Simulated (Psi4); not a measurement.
Psi4 1.11, B3LYP/def2-svp, scf_type pk: Ga(Br)3 ([Br][Ga]([Br])[Br]), 4 atoms. The geometry is a generated start, not checked to be a minimum at this level.

```json
{
  "task": "energy",
  "method": "b3lyp",
  "basis": "def2-svp",
  "memory": "7 GB",
  "e_convergence": "1e-08",
  "d_convergence": "1e-07",
  "guess": "auto, which took SAD (default)",
  "diis_max_vecs": "10 (default)",
  "scf_initial_accelerator": "adiis (default)",
  "dft_radial_points": "75 (default)",
  "dft_spherical_points": "302 (default)",
  "basis_functions": "128",
  "grid_points": "84275"
}
```

```xyz
4

Ga    -0.0002     0.0005     0.0008
Br     2.1668    -0.3757    -0.6488
Br    -0.8078    -0.9708     1.9150
Br    -1.3588     1.3461    -1.2670
```

The reference run uses exact four-centre integrals (scf_type = pk). One run each, on a shared machine, so no times are given.

Measured:

```csv
setting,energy against the reference
"scf_type = cd, cholesky_tolerance = 1e-06",+0.038 meV/atom
"scf_type = cd, cholesky_tolerance = 1e-05",−0.11 meV/atom
"scf_type = cd, cholesky_tolerance = 0.0001 (default)",+2.4 meV/atom
"scf_type = cd, cholesky_tolerance = 0.001",−15 meV/atom
```

Task: Estimate the difference from the reference for scf_type = cd, cholesky_tolerance = 0.01.

Result: energy against the reference: −4300 meV/atom. Total energies are compared; such shifts often cancel in part in energy differences.
